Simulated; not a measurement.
Adsorption energy and surface dipole of H on the 1x1 (111) surface of fcc Pd, one in a 3x3 cell, started at the site 'hollow Pd-Pd-Pd over Pd at depth 2.3 Å', worked from the runs' numbers; total energies count from the potentials' own zero.

The numbers are results of PBE (plane waves to 420 eV, PAW), not measurements.

Set-up: 37 atoms, 6.8 Å thick at the start under the adsorbate (thin: gaps and levels are the slab's own); mesh 4x4x1; 0.1 eV smearing; dipole correction on; 18 atoms held, the rest relaxed; symmetry of the start imposed; no spin, no spin-orbit, no U, no dispersion correction. At the end it is bonded to 3 Pd. In PBE this state lies 0.05 eV over the lowest of the starts that converged ('hollow Pd-Pd-Pd over Pd at depth 4.5 Å').

| quantity | value |
|---|---|
| slab with the adsorbate | -251028.910 eV |
| clean slab, same cell and mesh | -251012.451 eV |
| reference, ½ H2(g) | -15.872 eV |
| area of the cell | 60.61 Å² |
| change of the step from the bottom to the top vacuum level | 0.036 eV |

**Question.** What is the adsorption energy against this reference?

**Answer.** E(slab + adsorbate) − E(slab) − E(reference) = -0.59 eV, so in this state the adsorbate is more stable than in the reference, at a coverage of 1.65 a nm².
